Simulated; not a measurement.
Consider a (110) superlattice of 7 layers of MgSe and 7 of ScAs (both in the rock salt type), in-plane lattice that of MgSe; the cell holds Mg7Se7Sc7As7.

The numbers are results of PBE (plane waves to 420 eV, PAW), not measurements. No spin–orbit coupling. Its k-point mesh 10×7×2, Fermi–Dirac width 0.05 eV.

### Question
Predict its period and gap.

### Answer
| Quantity | Value |
|---|---|
| period | 27.26 Å |
| in-plane lattice vector | 3.895 Å |
| strain of bulk ScAs held on this lattice, in plane and along the normal | +0.44 %, then -0.27 % |
| PBE gap of the superlattice by band count | none: the bands overlap by 0.70 eV on this mesh, so that it is metallic at this level |
